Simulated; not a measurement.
BaTe: response to strain

The parent structure is BaTe in the rock salt structure (space group Fm-3m, No. 225; a = 6.941 Å). Axes: x, y, z lie along the cube axes.

Strains are applied to the cell and any free atomic positions relax; under biaxial strain the out-of-plane vector relaxes too.

All numbers come from Kohn–Sham DFT with the PBEsol functional, run with PAW and 420 eV plane waves, scalar-relativistic without spin-orbit coupling.

Notes on the quantities. energy relative to the base: free energy F.

```csv
"biaxial strain, plane normal [111], relaxed out of plane (%)",energy relative to the base (meV/atom)
0,0.0
0.42,?
0.83,0.8
1.25,1.8
1.67,3.2
2.08,4.9
2.5,7.1
```

### Question
Fit ΔE = Aε² + Bε³ (ε in %) to the rows shown and predict the withheld row.

### Answer
Least squares on the printed values gives A = 1.16 and B = -0.011 meV/atom (largest residual 0.0 meV/atom); this predicts 0.2 meV/atom, and the run gives 0.2 meV/atom, in agreement.

Whether these cells are dynamically stable was not tested.
